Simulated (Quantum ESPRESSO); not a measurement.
Quick settings and what they miss: Br (P1, 4 atoms in the cell)

Self-consistent single point.

```yaml
crystal:
  lattice:
    - [2.24000, -3.33500, 0.00000]
    - [2.24000, 3.33500, 0.00000]
    - [0.00000, 0.00000, 8.72000]
  atoms:
    - { symbol: Br, position: [0.86420, 0.86284, 0.89092] }
    - { symbol: Br, position: [0.64009, 0.63763, 0.38480] }
    - { symbol: Br, position: [0.36318, 0.36226, 0.61164] }
    - { symbol: Br, position: [0.13253, 0.13727, 0.11264] }
```

Method: PBE, PseudoDojo standard norm-conserving (PBE) pseudopotentials (plane waves; Quantum ESPRESSO).

Base settings: ecutwfc = 50 Ry; occupations = smearing; smearing = gaussian; degauss = 0.00147 Ry; potentials = {Br: Br.upf}; K_POINTS = automatic 5 5 3 0 0 0; conv_thr = 1e-10 Ry; mixing_beta = 0.7.

Tight run (finer mesh or higher cutoff; not a proven limit): ecutwfc: 50 Ry → 70 Ry; conv_thr: 1e-10 Ry → 7.3e-11 Ry; K_POINTS: automatic 5 5 3 0 0 0 → automatic 7 7 5 0 0 0. It gave top of the valence band (on the code's own zero) 1.95 eV; gap on the k-point mesh 1.70 eV; pressure 1.80 GPa; largest force (vector length) 1.029 eV/Å.

Quick runs, as changes from the base:
- A: the base itself
- B: ecutwfc: 50 Ry → 30 Ry; smearing: gaussian → methfessel-paxton; degauss: 0.00147 Ry → 0.0147 Ry; K_POINTS: automatic 5 5 3 0 0 0 → automatic 6 6 6 0 0 0
- C: ecutwfc: 50 Ry → 30 Ry; K_POINTS: automatic 5 5 3 0 0 0 → automatic 3 3 3 0 0 0
- D: ecutwfc: 50 Ry → 40 Ry; smearing: gaussian → fermi-dirac; degauss: 0.00147 Ry → 0.019992 Ry; K_POINTS: automatic 5 5 3 0 0 0 → automatic 2 2 2 1 1 1
- E: ecutwfc: 50 Ry → 40 Ry; K_POINTS: automatic 5 5 3 0 0 0 → automatic 6 6 6 1 1 1
- F: ecutwfc: 50 Ry → 25 Ry; K_POINTS: automatic 5 5 3 0 0 0 → automatic 4 4 4 1 1 1

Energies are extrapolated to zero smearing width, which holds to low order in the width alone (under cold and Methfessel-Paxton smearing the free energy itself is taken).

Dashes: time of C, D, F, under 30 s.

Gaps are read on each run's own mesh, which may miss the band edges.

The count of work is k-points × plane waves × bands × iterations; it is no time. Core times come from one kind of shared machine and are given to one figure; runs under 30 s give none.

The starting cell has typed, rounded lattice constants, without a prior relaxation at this level. Its atoms were displaced at random from the sites of space group no. 64. In the base run, forces exceed 1 eV/Å.

```csv
run,energy less tight (meV/atom),pressure less tight (GPa),largest miss in a force vector (eV/Å),gap on the mesh less tight (eV),count of work / tight,core time / tight (rough)
A,0.1,0.00,0.001,0.007,0.19,0.2
B,66.7,-1.86,0.026,-0.025,0.26,0.2
C,68.0,-1.85,0.014,0.007,0.032,–
D,-47.9,-0.74,0.229,0.217,0.014,–
E,2.5,-0.12,0.000,0.040,0.38,0.4
F,258.2,-5.36,0.021,0.074,0.056,–
```

Among the runs at the tight run's level, the energy misses run from 0.1 to 258.2 meV/atom.
